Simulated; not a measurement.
Start from Mg2Si (space group Fm-3m, No. 225; a = 6.3379 Å). Axes: x, y, z lie along the cube axes.

All numbers come from an electronic-structure code, r2SCAN, PAW, cutoff 500 eV, spin-orbit coupling left out.

Strains are applied to the cell and any free atomic positions relax; under biaxial strain the out-of-plane vector relaxes too.

One change was made to it. Results:

The valley order (the lowest conduction-band minima on the path, energy above the VBM, named in the base's zone) changes from X along ⟨100⟩ 0.45 eV; L along ⟨111⟩ 1.76 eV to X along [001] 0.42 eV; X along [100] 0.43 eV; L along [1-11] 1.72 eV; L along [111] 1.76 eV; the shortest interatomic distance falls by 0.5 pm (274.4 pm → 273.9 pm).

### Question
Which change produced these results?
A) isotropic strain +5.93 %
B) isotropic strain +3.99 %
C) biaxial strain −2.74 %, plane normal [111], relaxed out of plane
D) tensor shear ε_xy = +0.32 %

### Answer
D, tensor shear ε_xy = +0.32 %. For comparison, the valley order in the other runs: isotropic strain +3.99 % gives X along ⟨100⟩ 0.56 eV; L along ⟨111⟩ 1.29 eV; Γ 1.77 eV; biaxial strain −2.74 %, plane normal [111], relaxed out of plane gives X along [010] 0.25 eV; L along [1-1-1] 1.72 eV; isotropic strain +5.93 % gives X along ⟨100⟩ 0.50 eV; L along ⟨111⟩ 1.07 eV; Γ 1.44 eV.

The levels and masses belong to the bands next to the band gap. Stability against distortions was not tested.
